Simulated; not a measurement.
## Cs2AgBiBr6: response to strain

The reference is Cs₂AgBiBr₆ (space group Fm-3m, No. 225; a = 11.479 Å).

Strains are applied to the cell and any free atomic positions relax.

Method: PBE, scalar-relativistic without spin-orbit coupling.

Notes on the quantities. energy relative to the base: free energy F.

```tsv
isotropic strain (%)	energy relative to the base (meV/atom)
0	0.0
0.75	1.2
1.5	?
2.25	10.0
3	17.1
```

Fit ΔE = Aε² + Bε³ (ε in %) to the rows shown and predict the withheld row.

Least squares on the printed values gives A = 2.20 and B = -0.10 meV/atom (largest residual 0.0 meV/atom); this predicts 4.6 meV/atom, and the run gives 4.7 meV/atom, in agreement.

No phonon test of stability was made.
